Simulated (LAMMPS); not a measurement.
An MD run on a melt made from CdSe (zinc blende), 216 atoms, at 1350 K and 0 GPa, brought to that temperature within a few picoseconds.

All values are model results, not measurements: classical MD, pair style bop, file CdTeSe.bop.table (LAMMPS).

```json
{
  "state_found": "liquid",
  "density": "5.41 ± 0.02 g/cm³",
  "volume_per_atom": "29.4 ± 0.1 Å³",
  "enthalpy_per_atom": "-1.837 ± 0.006 eV",
  "first peak of g(r), Cd-Se": "2.70 Å, height 5.8",
  "coordination number of Cd by Se": "4.17 (counted to 3.58 Å)",
  "coordination number of Se by Cd": "4.17 (counted to 3.58 Å)",
  "most common Se-Cd-Se angle": "in the 3° bin centred on 106.5° (mean of all 107°)",
  "Cd-Se-Cd angles": "broad, flat maximum with no clear most common angle (mean of all 106°)",
  "mean_frequency_of_the_velocity_spectrum": "3.7 THz",
  "cost": "roughly 20 core-minutes"
}
```

Potential: file CdTeSe.bop.table of the LAMMPS distribution; its header cites Zhou, Foster, van Swol, Martin, and Wong, J. Phys. Chem., 118, 20661 (2014).

Caution: enthalpy drifts during the constant-pressure average: a transition or slow ageing; fluctuation values are void. Caution: a run this short can hold a crystal over, or a liquid under, the potential's melting point.

States go by the mean squared displacement: a species diffuses where it passes 1.5 Å², still rises and gives D over 1e-6 cm²/s; a crystal has left its structure where atoms lie 0.35 Å off their sites on average or a cubic box changes its shape by 3 %.

Uncertainties are statistical and leave out the potential's own error.
